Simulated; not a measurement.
Consider HfSi2 (space group Cmcm, No. 63).

```cif
data_Hf4Si8
_chemical_formula_sum 'Si8 Hf4'
_space_group_name_H-M_alt 'Cmcm'
_space_group_IT_number 63
_space_group_name_Hall '-C 2c 2'
_cell_length_a 3.65018
_cell_length_b 14.35106
_cell_length_c 3.63517
_cell_angle_alpha 90.000
_cell_angle_beta 90.000
_cell_angle_gamma 90.000
loop_
_atom_site_label
_atom_site_type_symbol
_atom_site_symmetry_multiplicity
_atom_site_Wyckoff_symbol
_atom_site_fract_x
_atom_site_fract_y
_atom_site_fract_z
_atom_site_occupancy
Si1 Si 4 c 0.00000 0.05523 0.25000 1
Si2 Si 4 c 0.00000 0.24986 0.75000 1
Hf1 Hf 4 c 0.00000 0.39525 0.25000 1
```
(The calculation used a cell of 6 atoms; values per cell refer to that cell.)

The other end (x = 1) is ZrSi2 (space group Cmcm, No. 63): 16.32 Å³/atom, gap zero.

Computed with PBEsol, scalar-relativistic without spin-orbit coupling, earlier PAW set.

Before the change:

```
Item               Result
---------------  --------
Band gap             zero
Volume per atom  15.87 Å³
```

Now apply this change: a fraction x = 0.25 of the Hf sites is given to Zr, ordered in a cell of 12 atoms (starting symmetry Pmm2) and fully relaxed.

Starting cell:

```
CELL_PARAMETERS angstrom
      0.00000     0.00000    -3.64369
     -3.65872     0.00000     0.00000
      0.00000    14.38467     0.00000
ATOMIC_POSITIONS crystal
  Si 0.25000 0.50000 0.55523
  Si 0.25000 0.00000 0.05523
  Si 0.75000 0.50000 0.44477
  Si 0.75000 0.00000 0.94477
  Si 0.25000 0.50000 0.25014
  Si 0.25000 0.00000 0.75014
  Si 0.75000 0.50000 0.74986
  Si 0.75000 0.00000 0.24986
  Hf 0.25000 0.50000 0.89525
  Hf 0.25000 0.00000 0.39525
  Zr 0.75000 0.50000 0.10475
  Hf 0.75000 0.00000 0.60475
```

Q: Estimate the effect on the band gap.

A: The band gap is still zero.

Q: What happens to the volume per atom?

A: The volume per atom goes up by 0.11 Å³ (15.87 Å³ → 15.98 Å³).

Each cell is one ordered arrangement of few atoms, which overstates ordering effects compared with a random alloy. Stability against distortions was not tested. The final runs are not spin-polarised.
